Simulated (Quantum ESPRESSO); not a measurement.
Band structure of a (001) slab of Be (cut from a parent of space group no. 194; 6 atoms in the cell).

```
Be
1.0
    2.30170     0.00000     0.00000
   -1.15085     1.99333     0.00000
    0.00000     0.00000    20.93520
Be
6
Direct
  0.33333   0.66667   0.37196
  0.66667   0.33333   0.28660
  0.33333   0.66667   0.54268
  0.66667   0.33333   0.45732
  0.33333   0.66667   0.71340
  0.66667   0.33333   0.62804
```

Method of the run: PBE, GBRV 1.5 ultrasoft (PBE) pseudopotentials (plane waves; Quantum ESPRESSO).

Settings: ecutwfc = 40 Ry; ecutrho = 200 Ry; occupations = smearing; smearing = cold; degauss = 0.0147 Ry; potentials = {Be: be_pbe_v1.4.uspp.F.UPF}; K_POINTS = automatic 22 22 1 0 0 0; nbnd = 24; conv_thr = 1e-08 Ry; mixing_beta = 0.4.

The starting cell comes from a database of computed structures (which also holds hypothetical and non-ambient phases and stackings), without a prior relaxation at this level. The slab is cut from that crystal, and its faces are unrelaxed. Its lattice was rescaled in the plane by a random factor within 2.5 % of one.

Levels in eV from the Fermi level, bands 9 to 16:
| point | 9 | 10 | 11 | 12 | 13 | 14 | 15 | 16 |
|---|---|---|---|---|---|---|---|---|
| Γ | -8.61 | -7.15 | -5.41 | -2.70 | -2.22 | 3.07 | 4.40 | 5.38 |
| M | -3.01 | -2.78 | -1.90 | -1.88 | 2.29 | 2.34 | 3.31 | 3.59 |
| K | -0.77 | -0.77 | -0.55 | -0.55 | 0.49 | 0.71 | 0.71 | 2.20 |

Bands cross the Fermi level along this path, so the cell is metallic at this level.
